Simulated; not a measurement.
A thermal frame of Ag (fcc), cell Ag32, begun in the crystal structure, held near 2 GPa [in the run: it stayed crystalline; mean temperature 272 K (target 300 K); density 9.90 g/cm³, volume +6 % from the start crystal's], from MD with PBE at 300 K. The numbers are results of PBE (plane waves, PAW), not measurements.

| Property | Value |
|---|---|
| plane-wave cutoff | 420 eV |
| k-points | 2x2x2 mesh shifted by half a step |
| Fermi-Dirac width | 0.086 eV |
| spin | not polarised; no spin-orbit coupling |

A check of the k-sampling: on the last frame of the same run a denser mesh moved the PBE forces by 0.028 eV/Å rms, the static pressure by -1.08 GPa and the free energy by -29 meV/atom.

```xyz
32
Lattice="8.3343 0.0000 0.0000 0.0000 8.3343 0.0000 0.0000 0.0000 8.3343" Properties=species:S:1:pos:R:3:forces:R:3 pbc="T T T"
Ag    0.3590    0.2613   -0.0068  -0.350  -0.336   0.024
Ag    0.3286    2.2153    2.1442  -0.011   0.574  -0.139
Ag    2.3280    0.1216    2.1233  -0.148   0.249   0.226
Ag    2.3314    2.2658    0.0810   0.358   0.291   0.033
Ag    0.0921    0.2539    4.1433   0.649  -0.285   0.224
Ag    0.2627    2.2326    6.2308  -0.410   0.192   0.046
Ag    2.3156    0.3707    6.2555   0.066  -0.537  -0.110
Ag    2.3752    2.3160    4.1384  -0.142   0.029   0.009
Ag    0.2333    4.4229    0.0208   0.059  -0.251   0.039
Ag    0.1936    6.4150    2.0398  -0.057   0.033   0.264
Ag    2.4409    4.4629    1.9871  -0.395  -0.430   0.529
Ag    2.3439    6.4584    0.1082  -0.518   0.015  -0.658
Ag    0.2954    4.3301    4.2389  -0.177   0.011  -0.336
Ag    0.1435    6.5492    6.2135   0.610  -0.407   0.165
Ag    2.2197    4.2942    6.3657   0.399   0.241  -0.165
Ag    2.2161    6.4608    4.2114   0.179  -0.015  -0.011
Ag    4.2566    0.0684    0.0561   0.582   0.746  -0.416
Ag    4.5411    2.2420    2.2141  -0.937  -0.126  -0.766
Ag    6.6171    0.3199    2.1066  -0.462  -0.644  -0.322
Ag    6.4165    2.1430   -0.0233   0.146   0.176  -0.176
Ag    4.3064    0.2028    4.1891   0.323  -0.296   0.052
Ag    4.5282    2.2546    6.2369  -0.270   0.189   0.166
Ag    6.5592    0.0800    6.2317  -0.661   0.507   0.111
Ag    6.4077    2.2887    4.1271   0.578   0.254   0.647
Ag    4.3961    4.5570    0.0250   0.138  -0.748  -0.449
Ag    4.5154    6.5539    2.0397  -0.075  -0.250   0.679
Ag    6.4550    4.1900    1.9389   0.351   0.515   0.333
Ag    6.4632    6.4690    0.0326   0.285   0.188  -0.124
Ag    4.3357    4.3608    4.1306   0.134   0.261   0.267
Ag    4.3253    6.4613    6.2192   0.074  -0.067  -0.104
Ag    6.5985    4.3818    6.3219  -0.399  -0.152  -0.154
Ag    6.4413    6.3307    4.0794   0.080   0.076   0.118
```

```yaml
free energy on this k-sampling (the code's own zero, not an all-electron total energy): -242895.7 eV
static pressure (no kinetic part): 1.38 GPa
rms_force_component: 0.354 eV/Å
largest_force: 1.22 eV/Å on atom 18
```
